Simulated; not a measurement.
Step 1 of the relaxation of O interstitial in bcc W, charge 0: positions (Å) and forces (eV/Å). Calculation: PBE, PAW (plane waves to 420 eV). 4×4×4 shifted k-points, no spin polarisation. The relaxation began from host sites. No random moves were made, so the site's symmetry is held. Other starts of this defect can end lower.

```
55
Lattice="9.5529 0.0000 0.0000 0.0000 9.5529 0.0000 0.0000 0.0000 9.5529" Properties=species:S:1:pos:R:3:forces:R:3 pbc="T T T"
W      0.0000     0.0000     0.0000    0.0928   -0.0106   -0.0459
W      1.5922     1.5922     1.5922   -7.9622    3.5714    0.0000
W      0.0000     0.0000     3.1843    0.0928   -0.0106    0.0459
W      1.5922     1.5922     4.7765   -0.0459    0.0106   -0.0928
W      0.0000     0.0000     6.3686    0.0017    0.0497    0.0000
W      1.5922     1.5922     7.9608   -0.0459    0.0106    0.0928
W      0.0000     3.1843     0.0000   -0.2418    0.2207   -0.1191
W      1.5922     4.7765     1.5922   -0.0532   -0.0478    0.0000
W      0.0000     3.1843     3.1843   -0.2418    0.2207    0.1191
W      1.5922     4.7765     4.7765    0.0144   -0.0242    0.0519
W      0.0000     3.1843     6.3686   -0.0109    0.0436    0.0000
W      1.5922     4.7765     7.9608    0.0144   -0.0242   -0.0519
W      0.0000     6.3686     0.0000   -0.0519    0.0242    0.0144
W      1.5922     7.9608     1.5922   -0.7201   -1.1403    0.0000
W      0.0000     6.3686     3.1843   -0.0519    0.0242   -0.0144
W      1.5922     7.9608     4.7765   -0.1191   -0.2207    0.2418
W      0.0000     6.3686     6.3686   -0.0374   -0.0210    0.0000
W      1.5922     7.9608     7.9608   -0.1191   -0.2207   -0.2418
W      3.1843     0.0000     0.0000    0.0000   -3.5714   -7.9622
W      4.7765     1.5922     1.5922    7.9622    3.5714    0.0000
W      3.1843     0.0000     3.1843    0.0000   -3.5714    7.9622
W      4.7765     1.5922     4.7765    0.0459    0.0106   -0.0928
W      3.1843     0.0000     6.3686    0.0000   -0.0814    0.0000
W      4.7765     1.5922     7.9608    0.0459    0.0106    0.0928
W      3.1843     3.1843     0.0000    0.0000    1.1403   -0.7201
W      4.7765     4.7765     1.5922    0.0532   -0.0478    0.0000
W      3.1843     3.1843     3.1843    0.0000    1.1403    0.7201
W      4.7765     4.7765     4.7765   -0.0144   -0.0242    0.0519
W      3.1843     3.1843     6.3686    0.0000    0.0781    0.0000
W      4.7765     4.7765     7.9608   -0.0144   -0.0242   -0.0519
W      3.1843     6.3686     0.0000    0.0000    0.0478   -0.0532
W      4.7765     7.9608     1.5922    0.7201   -1.1403    0.0000
W      3.1843     6.3686     3.1843    0.0000    0.0478    0.0532
W      4.7765     7.9608     4.7765    0.1191   -0.2207    0.2418
W      3.1843     6.3686     6.3686    0.0000   -0.0079    0.0000
W      4.7765     7.9608     7.9608    0.1191   -0.2207   -0.2418
W      6.3686     0.0000     0.0000   -0.0928   -0.0106   -0.0459
W      7.9608     1.5922     1.5922    0.0000    0.0814    0.0000
W      6.3686     0.0000     3.1843   -0.0928   -0.0106    0.0459
W      7.9608     1.5922     4.7765    0.0000   -0.0497   -0.0017
W      6.3686     0.0000     6.3686   -0.0017    0.0497    0.0000
W      7.9608     1.5922     7.9608    0.0000   -0.0497    0.0017
W      6.3686     3.1843     0.0000    0.2418    0.2207   -0.1191
W      7.9608     4.7765     1.5922    0.0000    0.0079    0.0000
W      6.3686     3.1843     3.1843    0.2418    0.2207    0.1191
W      7.9608     4.7765     4.7765    0.0000    0.0210    0.0374
W      6.3686     3.1843     6.3686    0.0109    0.0436    0.0000
W      7.9608     4.7765     7.9608    0.0000    0.0210   -0.0374
W      6.3686     6.3686     0.0000    0.0519    0.0242    0.0144
W      7.9608     7.9608     1.5922    0.0000   -0.0781    0.0000
W      6.3686     6.3686     3.1843    0.0519    0.0242   -0.0144
W      7.9608     7.9608     4.7765    0.0000   -0.0436    0.0109
W      6.3686     6.3686     6.3686    0.0374   -0.0210    0.0000
W      7.9608     7.9608     7.9608    0.0000   -0.0436   -0.0109
O      3.1843     0.7961     1.5922    0.0000    0.0000    0.0000
```

The cell's energy here lies 3.00 eV above the relaxed end, reached after 5 steps.
